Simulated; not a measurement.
# Effect of 3 layers on TaS2

Base system: TaS2 in the CdI2 type structure (space group P-3m1, No. 164; a = 3.366 Å, c = 5.954 Å; layered, stacked along the Cartesian z axis).

The change: a free-standing slab of 3 layers (9 atoms, 3 a layer) is cut normal to the stacking axis, with 15 Å of vacuum and the in-plane cell relaxed.

Method: r2SCAN+rVV10 (PAW; 500 eV plane waves; no spin-orbit coupling). Settings: 16×16×1 k-points, 0.05 eV Fermi–Dirac smearing, for the changed cell.

The layer's space group (with vacuum) comes out as P-3m1 (No. 164) and the shortest interatomic distance hardly moves (246.7 pm against 246.6 pm). The band gap is still zero and the excess energy per area of both faces (slab less bulk energy over the cell's area: twice a surface energy) is 0.4 J/m² (uncertain by up to 0.1 J/m²). The thickness between the outermost nuclei amounts to 14.97 Å and the in-plane lattice parameter a hardly moves (336.6 pm against 336.8 pm).

Final structure:

```yaml
crystal:
  lattice:
    - [3.36760, 0.00000, 0.00000]
    - [1.68380, 2.91643, 0.00000]
    - [0.00000, 0.00000, 29.94673]
  atoms:
    - { symbol: S, position: [0.66667, 0.66667, 0.25007] }
    - { symbol: Ta, position: [0.00000, 0.00000, 0.30084] }
    - { symbol: S, position: [0.33333, 0.33333, 0.35148] }
    - { symbol: S, position: [0.66667, 0.66667, 0.44930] }
    - { symbol: Ta, position: [0.00000, 0.00000, 0.50000] }
    - { symbol: S, position: [0.33333, 0.33333, 0.55070] }
    - { symbol: S, position: [0.66667, 0.66667, 0.64852] }
    - { symbol: Ta, position: [0.00000, 0.00000, 0.69916] }
    - { symbol: S, position: [0.33333, 0.33333, 0.74993] }
```

Slab and bulk use different k-meshes, which limits the precision of the excess energy. Stability against distortions was not tested. All final runs are without spin polarisation. An odd electron count without spin: TaS2.
